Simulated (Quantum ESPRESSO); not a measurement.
# A short convergence ladder for LaO2 (Pm, 6 atoms in the cell)

```
CELL_PARAMETERS angstrom
      4.32003     0.00000     0.00000
      0.00000     3.94590     0.00000
     -1.10215     0.00000     6.28707
ATOMIC_POSITIONS crystal
  La 0.80673 0.75000 0.20741
  La 0.19530 0.25000 0.80054
  O  0.17309 0.75000 0.54551
  O  0.82691 0.25000 0.45449
  O  0.25542 0.75000 0.03086
  O  0.74458 0.25000 0.96914
```

Base method: PBEsol, GBRV 1.5 ultrasoft (PBESOL) pseudopotentials (plane waves; Quantum ESPRESSO).

Base settings: ecutwfc = 40 Ry; ecutrho = 200 Ry; occupations = smearing; smearing = gauss; degauss = 0.0073499 Ry; potentials = {La: la_pbesol_v1.uspp.F.UPF, O: o_pbesol_v1.2.uspp.F.UPF}; K_POINTS = automatic 4 4 3 0 0 0; conv_thr = 1e-10 Ry; mixing_beta = 0.3.

The count of work is k-points × plane waves × bands × iterations; it is no time. 

**The k-point mesh**

The second cell is the first with its lattice scaled by 0.98.

Only quantities that move along the ladder and can be compared are tabulated.

| K_POINTS | free energy less the last step's (meV/atom) | energy of the compressed cell less the first (meV/atom) | pressure (GPa) | largest difference of a force vector from the last step's (eV/Å) | count of work / last |
|---|---|---|---|---|---|
| automatic 2 2 1 0 0 0 | 44.48 | -5.17 | -3.91 | 0.410 | 0.20 |
| automatic 2 3 2 0 0 0 | 1.55 | -13.66 | -5.07 | 0.158 | 0.37 |
| automatic 3 3 2 0 0 0 | -1.78 | -14.51 | -5.17 | 0.148 | 0.37 |
| automatic 4 4 3 0 0 0 | 0.00 | -12.99 | -4.98 | 0.000 | 1.0 |

Coarsest K_POINTS that holds the forces within 0.02 eV/Å: not settled: the last two steps still differ by 0.15 eV/Å, over half the tolerance, so the ladder does not show it.

Coarsest K_POINTS that holds the free energy within 5 meV/atom of the last step, with all finer ones: automatic 2 3 2 0 0 0, at 0.37 of the last step's count of work; the step before is off by 44 meV/atom.

Coarsest K_POINTS that holds the pressure within 0.5 GPa of the last step, with all finer ones: automatic 2 3 2 0 0 0, at 0.37 of the last step's count of work; the step before is off by 1.1 GPa.

On the base run: the starting cell comes from a database of computed structures (which also holds hypothetical and non-ambient phases and stackings), without a prior relaxation at this level. Its lattice was rescaled by up to half a per cent. One atom was moved a little off its site on purpose. In the base run, with a pressure of about -5 GPa the cell is away from its equilibrium volume at this level. Without a gap this mesh is coarse (it stands for a supercell whose shortest vector is 16 Å).
